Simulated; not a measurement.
Response to strain in Ti

Take Ti in the hcp (Mg type) structure (space group P6_3/mmc, No. 194; a = 2.902 Å, c = 4.593 Å; relaxed with 0.1 eV smearing) as the base.

Strains are applied to the cell and any free atomic positions relax.

Calculations: unnamed code, PBEsol, PAW, cutoff 420 eV, no spin-orbit coupling.

Candidates:
(a) isotropic strain +2.00 %
(b) isotropic strain +0.50 %
(c) isotropic strain +1.50 %

Notes on the quantities. energy relative to the base: free energy F.

**Question.** Order them by energy relative to the base, lowest first, and estimate each energy in meV/atom.

**Answer.** (b) isotropic strain +0.50 % (+1.4 meV/atom), (c) isotropic strain +1.50 % (+12 meV/atom), (a) isotropic strain +2.00 % (+21 meV/atom)

No phonon test of stability was made. All final runs are without spin polarisation.
